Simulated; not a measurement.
Defect migration in fcc Pd: interstitial H, neutral cell. The step: H moves alone to another site; the atom moves 1.71 Å along (0.25, 0.25, 0.25) of the unit cell; the moving atom starts with neighbours Pd at 1.98, 2 Pd at 1.99, 2 Pd at 2.00, Pd at 2.01 Å and ends with 4 Pd at 1.78 Å. DFT values are from the program (plane-wave PAW, 420 eV unless said) in a cell of 32 host sites, spin-restricted, static, with no finite-size correction. Sites that were not tried may lie lower. For the PBE band: the saddle point's order was not checked, and it lies on a symmetry element of the cell, where a band can be held.

```csv
Level,Forward barrier (eV),Cost of the band or of the saddle's single point
"CHGNet universal potential (has no charge state), its own band",0.21,-
"PBE, a 3×3×3 k-point mesh shifted by half a step, band relaxed",0.17,around 110 core-minutes (rough)
"PBE, a 5×5×5 k-point mesh shifted by half a step, same geometries",0.16,about 25 core-minutes (a rough figure)
"r2SCAN at 500 eV, a 3×3×3 k-point mesh shifted by half a step, same geometries",?,around 19 core-minutes (rough)
```

### Question
Some entries are withheld; supply them.

### Answer

- r2SCAN at 500 eV, a 3×3×3 k-point mesh shifted by half a step, same geometries, Forward barrier (eV): 0.07

The program is an electronic-structure code.
